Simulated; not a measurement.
A computed series for LiCl: response to strain

Base system: LiCl in the rock salt structure (space group Fm-3m, No. 225; a = 5.1504 Å). Axes: x, y, z lie along the cube axes.

Strains are applied to the cell and any free atomic positions relax; under biaxial strain the out-of-plane vector relaxes too.

Computed with PBE (PAW, without spin-orbit coupling).

Notes on the quantities. energy relative to the base: free energy F.

```tsv
biaxial strain, plane normal [001], relaxed out of plane (%)	energy relative to the base (meV/atom)
0	0.0
0.5	0.1
1	?
1.5	1.2
2	2.1
2.5	3.3
3	4.6
```

Question: Fit ΔE = Aε² + Bε³ (ε in %) to the rows shown and predict the withheld row.

Answer: Least squares on the printed values gives A = 0.563 and B = -0.017 meV/atom (largest residual 0.0 meV/atom); this predicts 0.5 meV/atom, and the run gives 0.6 meV/atom, in agreement.

Whether these cells are dynamically stable was not tested.
